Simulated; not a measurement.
# Element substitutions in Ti2O3

Base system: Ti$_{2}$O$_{3}$ (space group P2_1/m, No. 11; a = 4.9920 Å, b = 2.9282 Å, c = 7.5615 Å, α = γ = 90.00°, β = 104.27°; a cell from a computed database, its experimental status unchecked).

Each row replaces one element on all its sites; cell and atoms are relaxed.

The values are results of an electronic-structure code, PBEsol, PAW, cutoff 420 eV, without spin-orbit coupling, not measurements.

| change | density | shortest interatomic distance |
|---|---|---|
| base | 4.46 g/cm³ | 3.642 bohr |
| Ti → Zr | 5.75 g/cm³ | (withheld) |
| Ti → V | (withheld) | (withheld) |
| Ti → Ca | (withheld) | 2.786 bohr |

Task: Some entries are withheld; estimate them.

Result: 
- Ti → Zr, shortest interatomic distance: 3.949 bohr
- Ti → V, density: 5.25 g/cm³
- Ti → V, shortest interatomic distance: 3.517 bohr
- Ti → Ca, density: 3.22 g/cm³

Stability against distortions was not tested. As relaxed here, Zr2O3 and Ca2O3 are hypothetical phases, not in the database extracts checked. For V2O3 in this form, whether it has been made was not checked. Seeded moments were not kept for Ti → V. No Hubbard U is applied, and correlation can decide whether such a compound is a metal. The final runs are not spin-polarised, and Ti2O3 was started without moments. For Ti2O3 and V2O3, magnetic states of lower energy, with other densities and distances, are not ruled out. Ca2O3 changed shape or symmetry markedly on relaxing and may have left the parent's structure type. Its shortest distance is an O–O bond, as in peroxides, while those of the other three are metal–oxygen distances.
